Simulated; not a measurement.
Data:

End structure of the (111) surface of silicon, C on one of 1 atoms under the surface, no caps (bottom of the slab: built like the top, H on every dangling bond, free):

```yaml
crystal:
  lattice:
    - [3.86787, 0.00000, 0.00000]
    - [-1.93394, 3.34968, 0.00000]
    - [0.00000, 0.00000, 28.00000]
  atoms:
    - { symbol: Si, position: [0.00000, 0.00000, 0.34425] }
    - { symbol: Si, position: [0.33333, 0.66667, 0.37144] }
    - { symbol: Si, position: [0.33333, 0.66667, 0.45591] }
    - { symbol: Si, position: [0.66667, 0.33333, 0.48413] }
    - { symbol: Si, position: [0.66667, 0.33333, 0.56873] }
    - { symbol: Si, position: [0.00000, 0.00000, 0.59836] }
    - { symbol: C, position: [0.00000, 0.00000, 0.66728] }
    - { symbol: Si, position: [0.33333, 0.66667, 0.68383] }
    - { symbol: H, position: [0.00000, 0.00000, 0.29051] }
```

Model: 9-atom slab, 11.7 Å thick at the start with caps and adatoms (thin: gaps and levels are the slab's own), 9x9x1 mesh, Fermi-Dirac 0.025 eV, dipole correction, 2 atoms held, the rest relaxed; start symmetry kept, larger cells not searched; spin-polarised, ending with about 0.8 μB a cell, a value that depends on the mesh; orders that need a larger cell were not tried, no spin-orbit, no U. The slab shows no gap on its mesh. In PBE it is, or lies within 0.01 eV a 1x1 cell of, the lowest of the 2 structures of its composition computed so far; subsurface sites and larger cells were not tried.

Estimate the work function of the top face that PBE run with an electronic-structure code returns for this input.

4.39 eV
